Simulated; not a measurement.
Structure of amorphous Si40O20 (periodic cell):

```
CELL_PARAMETERS angstrom
     10.30533     0.00000     0.00000
      0.00000    10.30533     0.00000
      0.00000     0.00000    10.30533
ATOMIC_POSITIONS crystal
  Si 0.13213 0.69963 0.83475
  Si 0.50962 0.26210 0.29172
  Si 0.56398 0.76441 0.18734
  Si 0.39906 0.15899 0.02629
  Si 0.34450 0.93813 0.46392
  Si 0.63146 0.05072 0.27779
  Si 0.36953 0.18015 0.62722
  Si 0.97833 0.82930 0.12587
  Si 0.11007 0.90776 0.47334
  Si 0.79794 0.22780 0.95533
  Si 0.73848 0.62373 0.12908
  Si 0.31277 0.06750 0.81665
  Si 0.01223 0.28273 0.01623
  Si 0.63260 0.33787 0.68593
  Si 0.93443 0.49928 0.31860
  Si 0.33431 0.83254 0.83248
  Si 0.43424 0.77182 0.62059
  Si 0.09495 0.18777 0.22348
  Si 0.98018 0.62769 0.50009
  Si 0.82134 0.09792 0.38646
  Si 0.32524 0.13385 0.23844
  Si 0.44358 0.88347 0.02750
  Si 0.70636 0.13218 0.76520
  Si 0.65947 0.40895 0.91693
  Si 0.96809 0.28113 0.40016
  Si 0.62298 0.19210 0.10217
  Si 0.99529 0.99055 0.28784
  Si 0.96796 0.85404 0.82923
  Si 0.00980 0.00285 0.65365
  Si 0.28077 0.42603 0.82911
  Si 0.11565 0.57461 0.18739
  Si 0.75214 0.78765 0.64692
  Si 0.08000 0.22359 0.60503
  Si 0.40162 0.53223 0.25091
  Si 0.79270 0.00532 0.59190
  Si 0.21700 0.57657 0.66657
  Si 0.14585 0.24340 0.83340
  Si 0.44057 0.38702 0.98367
  Si 0.54262 0.03348 0.89008
  Si 0.11745 0.50239 0.97047
  O  0.08831 0.53231 0.57675
  O  0.34371 0.98506 0.30552
  O  0.47539 0.29863 0.64259
  O  0.10422 0.73526 0.16210
  O  0.79255 0.51954 0.24098
  O  0.47134 0.41582 0.33465
  O  0.34648 0.63667 0.58883
  O  0.62043 0.88679 0.28030
  O  0.71146 0.54495 0.99157
  O  0.24463 0.53939 0.27711
  O  0.97988 0.90356 0.98308
  O  0.23598 0.23701 0.55666
  O  0.81645 0.79971 0.79691
  O  0.42208 0.06566 0.52921
  O  0.84688 0.67749 0.57544
  O  0.07350 0.75075 0.46229
  O  0.85495 0.73031 0.11012
  O  0.59576 0.74404 0.64034
  O  0.46248 0.67663 0.27921
  O  0.42433 0.50158 0.09714
```

Methods: PBE, scalar-relativistic without spin-orbit coupling; HSE06, scalar-relativistic without spin-orbit coupling. Neutral PBE cell, which sets pressure and energy (its geometry was relaxed at the zone centre alone): sampling: a 2×2×2 Γ-centred mesh; Fermi-Dirac width 0.02 eV; no spin polarisation. The usual formal charges leave 120 electrons over, so the level spacing at the Fermi energy parts defect or band states and needn't be the band gap. Exact exchange is cut at the faces of this 10 Å cell, which leaves hybrid gaps a finite-size error.

A CHGNet melt-quench gave the starting glass, which DFT then relaxed. O atoms were pushed apart during the dynamics, to hinder bonds among them. The hot cell started wider than the set density and was brought back towards it in steps. It is the lowest in DFT energy of 2 quenches. It is a model cell: composition and starting density were chosen by hand, and all elements were melted together. No dispersion term was used. A short ab initio anneal came between quench and relaxation. The simulated quench is rapid and tends to freeze in more defects than a deposited or slowly cooled glass has. A cell of this size samples the disorder only roughly. The volume was held where the preparation left it.

Task: Give the pressure, the energy against reference phases and the spacing of the highest filled and lowest empty levels.

Result: 
- Pressure on a 2×2×2 Γ-centred mesh = -1.32 GPa
- Largest force and stress component on that mesh (the relaxation ran on the zone centre alone) = 0.36 eV/Å and 2.1 GPa
- Energy relative to alpha cristobalite + silicon (lowest mix at this level among the phases computed, not always the ambient ones) = 0.402 eV/atom
- Level spacing at the Fermi energy on a 2×2×2 Γ-centred mesh (PBE) = 0.31 eV
- Level spacing at the Fermi energy at the zone centre (PBE) = 0.46 eV
- Level spacing at the Fermi energy at the zone centre (HSE06) = 0.82 eV
- Distance between the nearest levels spread over more than a fifth of the atoms or a third of the atoms of their main element (six at least) (PBE, zone centre) = 0.46 eV

Task: At PBE and the zone centre, how localised are the states just below and above the Fermi level (participation number: the atoms over which a state spreads)?

Result: The highest filled state is spread over 14.3 atoms' worth, largest on Si22, with weights by element (charge in smoothed Voronoi cells) Si 0.89, O 0.11. The lowest empty state is spread over 27.5 atoms' worth, largest on Si39, with weights by element (charge in smoothed Voronoi cells) Si 0.91, O 0.09.

The PBE spacing is well above the smearing width but changes with the k-points (0.46 eV at the zone centre, 0.31 eV on the mesh), so it is a value of this cell and mesh.

Bonds are counted up to Si-Si 2.60 Å, Si-O 1.92 Å, O-O 1.58 Å. Two cations that share two anions don't count as bonded, nor two that share one unless they lie closer than Si-Si 2.38 Å.

A PBE run started with 1 μB on atoms that lack a bond or may hold spare charge lost its moments; other starts weren't tried.
